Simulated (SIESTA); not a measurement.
Predicting one run from its neighbours: the energy against the mesh, GaP (R3m, 2 atoms in the cell)

```yaml
crystal:
  lattice:
    - [0.00000, 2.73318, 2.73318]
    - [2.73318, 0.00000, 2.73318]
    - [2.73318, 2.73318, 0.00000]
  atoms:
    - { symbol: Ga, position: [0.00528, 0.00528, 0.00528] }
    - { symbol: P, position: [0.25000, 0.25000, 0.25000] }
```

Computed with GGA PBE, numerical atomic orbitals TZP, PseudoDojo PBE standard norm-conserving potentials (rewritten from UPF to PSML) (SIESTA).

Base settings: XC.functional = GGA; XC.authors = PBE; potentials = PseudoDojo PBE standard; PAO.BasisSize = TZP; PAO.EnergyShift = 0.01 Ry; MeshCutoff = 400 Ry; kgrid.MonkhorstPack = 4 4 4; OccupationFunction = FD; ElectronicTemperature = 0.02 eV; MaxSCFIterations = 150.

The last step of the ladder, which sets the zero, is kgrid.MonkhorstPack = 23 23 23.

The starting cell has typed, rounded lattice constants, without a prior relaxation at this level. Its lattice was rescaled by up to half a per cent. One atom was moved a little off its site on purpose. Values carry the incompleteness of an atom-centred basis.

In a gapped crystal the sum over the mesh converges exponentially with the size of the supercell that the mesh stands for: ln(ΔF) = a + b·N.

| kgrid.MonkhorstPack | divisions along the first axis | F less the last step's (meV/atom) | ln of it |
|---|---|---|---|
| 5 5 5 | 5 | 23.78 | 3.169 |
| 6 6 6 | 6 | 8.65 | 2.158 |
| 7 7 7 | 7 | 3.31 | 1.197 |
| 8 8 8 | 8 | ? | ? |
| 9 9 9 | 9 | 0.58 | -0.545 |

Question: Fit the line to the 4 rows given and predict the withheld one.

Answer: Means: x̄ = 6.7500, ȳ = 1.4948. Σ(x − x̄)(y − ȳ) = -8.091 and Σ(x − x̄)² = 8.750, so b = -0.9247 and a = ȳ − b·x̄ = 7.7365; each further division cuts the miss by a factor of 2.5. The largest residual of the fitted rows is 0.067. At x = 8 the line gives 0.339, that is 1.40 meV/atom. The run gave 1.35 meV/atom, a miss of 0.05 meV/atom (4 %). The table is a window of a longer ladder. The rows were chosen because the form fits them, the withheld one included, so this shows the method and is no test of the form.

Left out of this page: 10 runs of the series outside the window shown, repeating another row's setting, or not comparable.
